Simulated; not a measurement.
CuI (P6_3mc): ε∞ = 6.673, static ε₀ = 7.417, effective LO energy 20.7 meV, electron mass 0.151 mₑ (band masses from the program with PBEsol with spin-orbit coupling, rigid bands, cell and atoms relaxed with PBEsol; dielectric constants and zone-centre modes from the program with LDA on its own relaxed cell).

### Question
Work out the Fröhlich coupling α = (1/ε∞ − 1/ε₀) √(m Ry/ħω_LO) and what it means for transport at 300 K.

### Answer
1/ε∞ − 1/ε₀ = 0.0150 and √(m × 13.606 eV/ħω) = 9.97, so α = 0.150; in weak coupling the polaron mass is about m(1 + α/6). By the iterated Boltzmann equation for weak coupling, the polar-phonon-limited mobility is 1840 cm²/(V·s) at 300 K (2900 at 200 K, 1480 at 400 K).

Model: isotropic Fröhlich coupling of one parabolic band to one effective longitudinal optical (LO) phonon, from the dielectric constants and phonon modes at the zone centre, chosen so that α equals the sum over the polar modes. Acoustic, nonpolar, intervalley and impurity scattering are left out, and they lower the mobility further; with several valleys or bands the averaged mass is a rough stand-in. Semilocal functionals tend to overestimate ε∞, which makes α low and the mobility high.

Formula and space group known from diffraction (Crystallography Open Database), not checked to be the room-temperature form: CuI (P6_3mc).
